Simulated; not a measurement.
Subject: the energy of configuration A over configuration B. The value is E(A) − E(B).

Cell A: a cell of composition Al46Cr2O72, 3.94 g/cm³, strained in plane, with a, b and their angle held at those of Al2O3 (corundum, R-3c); spin state with PBE: parallel moments, net moment 6.0 μB a cell, k-point mesh 3×3×2.
```xyz
120
Lattice="9.6160 0.0000 0.0000 -4.8080 8.3277 0.0000 0.0000 0.0000 13.1575" Properties=species:S:1:pos:R:3 pbc="T T T"
Cr     0.0000     0.0000     1.9571
Al     2.4296     1.3942     2.4245
Al     0.0059     2.7889     0.2357
Al    -0.0074     2.8012     4.1542
Al     2.4123     1.3995     6.3430
Al    -0.0065     2.7785     6.8372
Cr     0.0000     0.0000     4.6216
Al     0.0000     0.0000     8.5241
Al    -0.0048     2.7765    10.7142
Al     0.0000     0.0000    11.2121
Al     2.4069     1.3841     9.0220
Al     2.4095     1.3836    12.8990
O      3.3380     0.0000     3.2894
O      3.8911     1.3924     1.0960
O     -1.6690     2.8908     3.2894
O      1.6695     2.6635     1.0925
O      0.7629     1.3213     3.2894
O      1.7330     0.1200     1.0676
O      0.9329     1.3876     7.6768
O      1.4719     2.7776     5.4862
O      3.1485     0.1143     7.6901
O     -0.7397     4.0659     5.4827
O      3.1407     2.6624     7.6772
O     -0.7626     1.5608     5.5112
O     -1.4753     2.7838    12.0461
O      1.4714     0.0000     9.8681
O      0.7352     1.5017    12.0594
O     -0.7357     1.2742     9.8681
O      0.7354     4.0511    12.0590
O      1.6668     2.8870     9.8681
Al    -2.4016     4.1687     1.9443
Al     0.0000     5.5518     2.4364
Al    -2.3957     6.9282     0.2357
Al    -2.3784     6.9336     4.1542
Al     0.0000     5.5518     6.3353
Al    -2.3985     6.9441     6.8372
Al    -2.4094     4.1642     4.6345
Al    -2.4056     4.1675     8.5294
Al    -2.4011     6.9436    10.7142
Al    -2.4064     4.1671    11.2068
Al     0.0000     5.5518     9.0180
Al     0.0000     5.5518    12.9101
O      0.9317     4.1682     3.2880
O      1.4684     5.5484     1.0918
O      5.5709     7.0064     3.2894
O     -0.7312     6.8252     1.0918
O     -1.6641     5.4368     3.2880
O     -0.7372     4.2819     1.0918
O     -1.4719     5.5543     7.6789
O     -0.9170     6.9353     5.4827
O      0.7337     4.2759     7.6789
O     -3.0750     8.2077     5.5112
O      0.7381     6.8252     7.6789
O     -3.1385     5.6642     5.4862
O     -3.8751     6.9401    12.0594
O     -0.9322     4.1676     9.8676
O     -1.6673     5.6653    12.0590
O     -3.1412     5.4408     9.8681
O     -1.6596     8.2134    12.0461
O     -0.7326     7.0512     9.8676
Al     4.8110    -0.0045     1.9443
Al     7.1939     1.4070     2.4245
Al     4.8080     2.7759     0.2434
Al     4.8080     2.7759     4.1424
Al     7.1979     1.3894     6.3430
Al     4.8080     2.7759     6.8261
Al     4.8110     0.0045     4.6345
Al     4.8120    -0.0004     8.5294
Al     4.8080     2.7759    10.7182
Al     4.8120     0.0004    11.2068
Al     7.2139     1.3924     9.0220
Al     7.2130     1.3949    12.8990
O      3.2823     8.3277     3.2894
O      8.6456     1.4409     1.0676
O      3.1439     2.8910     3.2908
O      6.4647     2.6736     1.0960
O      5.5404     1.2772     3.2908
O      6.4746     0.1141     1.0925
O      5.7400     1.3887     7.6772
O      6.2764     2.7793     5.4870
O      7.9479     0.1141     7.6768
O      4.0709     4.0458     5.4870
O      7.9428     2.6695     7.6901
O      4.0768     1.5026     5.4870
O      3.3362     2.7734    12.0573
O      6.2825     0.0000     9.8681
O      5.5461     1.5025    12.0573
O      4.0754     1.2765     9.8686
O      5.5418     4.0518    12.0573
O      6.4729     2.8911     9.8686
Al     2.3986     4.1636     1.9443
Al     4.8006     5.5266     2.4245
Al     2.3898     6.9384     0.2357
Al     2.3858     6.9207     4.1542
Al     4.8139     5.5388     6.3430
Al     2.4050     6.9328     6.8372
Al     2.4064     4.1591     4.6345
Al     2.4016     4.1606     8.5294
Al     2.4059     6.9354    10.7142
Al     2.4024     4.1602    11.2068
Al     4.8032     5.5512     9.0220
Al     4.8015     5.5492    12.8990
O      5.7397     4.1595     3.2908
O      6.2799     5.5501     1.0925
O      0.7324     7.0505     3.2880
O      4.0454     6.7669     1.0676
O      3.1390     5.4370     3.2894
O      4.0683     4.2618     1.0960
O      3.3328     5.5439     7.6901
O      3.8376     6.8869     5.5112
O      5.5434     4.2766     7.6772
O      1.6666     8.2136     5.4862
O      5.5432     6.8260     7.6768
O      1.6566     5.6542     5.4827
O      0.9320     6.9390    12.0590
O      3.8758     4.1601     9.8686
O      3.1348     5.6582    12.0461
O      1.6648     5.4366     9.8676
O      3.1399     8.2136    12.0594
O      4.0723     7.0535     9.8681
```

Cell B: a cell of composition Al46Cr2O72, 3.94 g/cm³, strained in plane, with a, b and their angle held at those of Al2O3 (corundum, R-3c); spin state with PBE: moments up on 1 and down on 1 atoms, net moment 0.0 μB a cell, k-point mesh 3×3×2.
```
CELL_PARAMETERS angstrom
      9.61603     0.00000     0.00000
     -4.80801     8.32773     0.00000
      0.00000     0.00000    13.14915
ATOMIC_POSITIONS crystal
  Cr 0.00000 0.00000 0.15260
  Al 0.33710 0.16768 0.18390
  Al 0.16762 0.33427 0.01828
  Al 0.16768 0.33710 0.31610
  Al 0.33427 0.16762 0.48172
  Al 0.16638 0.33360 0.51960
  Cr 0.00000 0.00000 0.34740
  Al 0.00000 0.00000 0.64777
  Al 0.16634 0.33338 0.81443
  Al 0.00000 0.00000 0.85223
  Al 0.33338 0.16634 0.68557
  Al 0.33360 0.16638 0.98040
  O  0.34709 0.00000 0.25000
  O  0.48810 0.16700 0.08310
  O  0.00000 0.34709 0.25000
  O  0.33399 0.32005 0.08285
  O  0.16121 0.16121 0.25000
  O  0.18649 0.01439 0.08198
  O  0.18031 0.16656 0.58334
  O  0.32005 0.33399 0.41715
  O  0.33395 0.01366 0.58417
  O  0.16700 0.48810 0.41690
  O  0.48645 0.31970 0.58353
  O  0.01439 0.18649 0.41802
  O  0.01366 0.33395 0.91583
  O  0.15302 0.00000 0.75000
  O  0.16656 0.18031 0.91666
  O  0.00000 0.15302 0.75000
  O  0.31970 0.48645 0.91647
  O  0.34665 0.34665 0.75000
  Al 0.00068 0.50057 0.14787
  Al 0.33333 0.66667 0.18506
  Al 0.16665 0.83238 0.01828
  Al 0.16941 0.83232 0.31610
  Al 0.33333 0.66667 0.48171
  Al 0.16722 0.83362 0.51960
  Al 0.99932 0.49989 0.35213
  Al 0.00002 0.50032 0.64813
  Al 0.16703 0.83366 0.81443
  Al 0.99998 0.50030 0.85187
  Al 0.33333 0.66667 0.68565
  Al 0.33333 0.66667 0.98112
  O  0.34743 0.50089 0.25003
  O  0.48595 0.66647 0.08304
  O  0.00000 0.83879 0.25000
  O  0.33353 0.81948 0.08304
  O  0.15346 0.65257 0.25003
  O  0.18052 0.51405 0.08304
  O  0.18045 0.66694 0.58370
  O  0.32110 0.83300 0.41690
  O  0.33306 0.51350 0.58370
  O  0.17210 0.98561 0.41802
  O  0.48650 0.81955 0.58370
  O  0.01394 0.67995 0.41715
  O  0.01375 0.83344 0.91666
  O  0.15316 0.50032 0.75001
  O  0.16674 0.68030 0.91647
  O  0.00000 0.65335 0.75000
  O  0.32029 0.98634 0.91583
  O  0.34716 0.84684 0.75001
  Al 0.49989 0.99932 0.14787
  Al 0.83232 0.16941 0.18390
  Al 0.66667 0.33333 0.01829
  Al 0.66667 0.33333 0.31494
  Al 0.83238 0.16665 0.48172
  Al 0.66667 0.33333 0.51888
  Al 0.50057 0.00068 0.35213
  Al 0.50030 0.99998 0.64813
  Al 0.66667 0.33333 0.81435
  Al 0.50032 0.00002 0.85187
  Al 0.83366 0.16703 0.68557
  Al 0.83362 0.16722 0.98040
  O  0.83879 0.00000 0.25000
  O  0.98561 0.17210 0.08198
  O  0.50089 0.34743 0.24997
  O  0.83300 0.32110 0.08310
  O  0.65257 0.15346 0.24997
  O  0.67995 0.01394 0.08285
  O  0.68030 0.16674 0.58353
  O  0.81948 0.33353 0.41696
  O  0.83344 0.01375 0.58334
  O  0.66647 0.48595 0.41696
  O  0.98634 0.32029 0.58417
  O  0.51405 0.18052 0.41696
  O  0.51350 0.33306 0.91630
  O  0.65335 0.00000 0.75000
  O  0.66694 0.18045 0.91630
  O  0.50032 0.15316 0.74999
  O  0.81955 0.48650 0.91630
  O  0.84684 0.34716 0.74999
  Al 0.49943 0.50011 0.14787
  Al 0.83059 0.66290 0.18390
  Al 0.66573 0.83335 0.01828
  Al 0.66290 0.83059 0.31610
  Al 0.83335 0.66573 0.48172
  Al 0.66640 0.83278 0.51960
  Al 0.50011 0.49943 0.35213
  Al 0.49968 0.49970 0.64813
  Al 0.66662 0.83297 0.81443
  Al 0.49970 0.49968 0.85187
  Al 0.83297 0.66662 0.68557
  Al 0.83278 0.66640 0.98040
  O  0.84654 0.49911 0.24997
  O  0.98606 0.66601 0.08285
  O  0.49911 0.84654 0.25003
  O  0.82790 0.81351 0.08198
  O  0.65291 0.65291 0.25000
  O  0.67890 0.51190 0.08310
  O  0.67971 0.66605 0.58417
  O  0.81351 0.82790 0.41802
  O  0.83326 0.51355 0.58353
  O  0.66601 0.98606 0.41715
  O  0.98625 0.81969 0.58334
  O  0.51190 0.67890 0.41690
  O  0.51355 0.83326 0.91647
  O  0.65284 0.49968 0.74999
  O  0.66605 0.67971 0.91583
  O  0.49968 0.65284 0.75001
  O  0.81969 0.98625 0.91666
  O  0.84698 0.84698 0.75000
```

Computed with an electronic-structure code (plane waves, PAW), its PAW set soft_1, cutoff 420 eV, 500 eV for r2SCAN. The structures are at rest with PBE, within the held lattices; other levels are single points on them. HSE06 runs on coarser k-point meshes, mended by the PBE difference between the two meshes. Neutral cells; Fermi-Dirac smearing of at most 0.05 eV in the solids, energies taken to zero width. The lattices are those relaxed with PBE or held as stated, so at other levels the solids can be strained, which adds to the spread. Larger cells are relaxed from a start prepared with the learned potential CHGNet, on a coarser mesh till forces fall under 0.03 eV/Å, which some starts already meet. A dispersion term (D3(BJ), or D4 for r2SCAN) was computed beside these levels and is taken off wherever the name lacks it. Space groups of crystals are read within 0.01 Å. Static lattices, no vibrational contributions. No structure search was made; lower ones may exist. The d electrons get no Hubbard U. Spin states are those reached from the starting moments, not proven ground states. No correction for cell size. Cell A has symmetry P321 within 0.02 Å and got no random move, so less symmetric positions, which may lie lower, weren't tried. Cell B has symmetry P321 within 0.02 Å and got no random move, so less symmetric positions, which may lie lower, weren't tried.

Problem. Predict the value from HSE06.

Solution. 0.06 eV for A less B, so B lies lower.

Problem. What do the other levels give, and how wide is the spread?

Solution. 
```json
[
 {"Method": "PBE", "value (eV)": "0.13", "less HSE06": "0.07"},
 {"Method": "r2SCAN", "value (eV)": "0.09", "less HSE06": "0.03"}
]
```

The levels shown span 0.07 eV, from HSE06 (0.06) to PBE (0.13).

The program is a first-principles code.
